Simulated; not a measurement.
Here is the system:

```xyz
7
Lattice="1.8121 0.9688 8.7297 -1.5440 0.9688 8.6780 0.1340 -1.9376 8.7038" Properties=species:S:1:pos:R:3 pbc="T T T"
In     0.3759     0.0001    26.0309
Ga     0.0891     0.0000     5.5600
Zn     0.3548    -0.0003    20.3977
O      0.0810    -0.0008     3.5637
O      0.3581     0.0002    22.9510
O      0.1076    -0.0001     7.5401
O      0.2418     0.0010    18.4026
```

No spin polarisation.

All numbers come from PBE, without spin-orbit coupling. Γ-centred 11×11×11 mesh, Fermi–Dirac width 0.05 eV.

Task: What electron mass does the calculation give?

Result: 0.17 mₑ along z, 0.18 mₑ across (at Γ).

Task: Predict the stress (xx, yy, zz, yz, xz, xy; compression positive).

Result: (-0.06, 0.00, 0.02, -0.01, -1.84, 0.28) GPa.

The levels and masses belong to the bands next to the band gap. The cells carry an imposed strain or load. Effective masses come from finite differences of ±0.01 Å⁻¹. Whether these cells are dynamically stable was not tested. The cell was made from ZnInGaO4 (space group R3m, No. 160) by this change: tensor shear ε_xz = +1.54 %.
